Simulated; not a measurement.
Given:

```
Rb2LiSbCl6
1.0
    7.52701     0.00000     0.00000
    3.76350     6.51858     0.00000
    3.76350    -2.17286     5.78593
Rb Li Sb Cl
2 1 1 6
Direct
  0.50392   0.74804   0.24413
  0.49608   0.25196   0.75587
  0.00000   0.50000   0.50000
  0.00000   0.00000   0.00000
  0.49392   0.25304   0.25542
  0.50608   0.74696   0.74458
  0.99762   0.74934   0.25542
  0.00238   0.25066   0.74458
  0.99762   0.25304   0.25542
  0.00238   0.74696   0.74458
```

No spin polarisation.

The values are results of PBEsol (PAW, no SOC), not measurements. Settings: 6×6×6 k-points, 0.05 eV Fermi–Dirac smearing.

**Question.** Estimate the mean in-plane stress (compression positive).

**Answer.** -1.2 GPa.

**Question.** What is the computed space group?

**Answer.** R-3m (No. 166).

**Question.** Predict the band gap.

**Answer.** 2.74 eV.

With Sb present, leaving out spin-orbit coupling can change the band edges. The cells carry an imposed strain or load. No phonon test of stability was made. The cell was made from Rb$_{2}$LiSbCl$_{6}$ (space group Fm-3m, No. 225; a cell from a computed database, its experimental status unchecked) by this change: biaxial strain +3.39 %, plane normal [111], relaxed out of plane.
